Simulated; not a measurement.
Start from CdIn₂Te₄ (space group I-4, No. 82).

```
CdIn2Te4
1.0
   -3.11691     3.11691     6.20999
    3.11691    -3.11691     6.20999
    3.11691     3.11691    -6.20999
Cd In Te
1 2 4
Direct
  0.00000   0.00000   0.00000
  0.50000   0.50000   0.00000
  0.75000   0.25000   0.50000
  0.36157   0.41904   0.50245
  0.58096   0.08341   0.94253
  0.91659   0.85912   0.49755
  0.14088   0.63843   0.05747
```

Cartesian axes are those of the cell as printed.

The values are results of PBEsol, no spin-orbit coupling, not measurements.

Now apply this change: the cell is compressed by 0.75 % along z with no lateral relaxation; the atoms relax in the strained cell.

Problem. Predict the stress tensor and what it implies for the stiffness.

Solution. Stress of the strained cell less that of the base (GPa, compression positive):
```
   0.16    0.00    0.00
   0.00    0.16    0.00
   0.00    0.00    0.30
```

Then −Δσ_ii/ε with ε = -0.0075 gives relaxed-ion elastic constants: C33 ≈ 40 GPa.

Whether these cells are dynamically stable was not tested.
